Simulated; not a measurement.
Start from TiTe2 in the CdI2 type structure (space group P-3m1, No. 164; a = 3.6178 Å, c = 6.2248 Å; layered, stacked along the Cartesian z axis).

It is then changed as follows: full substitution Te → Co; the structure is relaxed again.

Levels (PAW): PBEsol-D3(BJ) (420 eV, scalar-relativistic without spin-orbit coupling); r2SCAN (500 eV, no spin-orbit coupling).

The geometry is relaxed with PBEsol-D3(BJ).

| Property | Value |
|---|---|
| PBEsol-D3(BJ) largest site moment | 1.21 μB |
| PBEsol-D3(BJ) magnetic state | ferromagnetic |

What does r2SCAN give at this geometry for the largest site moment and magnetic state?

The largest site moment grows by 0.51 μB to 1.72 μB; the magnetic state stays ferromagnetic.

The magnetic state is the one reached from the starting moments; the real material's order can differ, and small cells can't hold many antiferromagnetic ones. Single points use the geometry relaxed with PBEsol-D3(BJ). No phonon test of stability was made. As relaxed here, TiCo2 is a hypothetical phase, not in the database extracts checked. Spin-polarised in the final run: PBEsol-D3(BJ) TiCo2 and r2SCAN TiCo2; the other runs are not. TiCo2 changed shape or symmetry markedly on relaxing and may have left the parent's structure type.
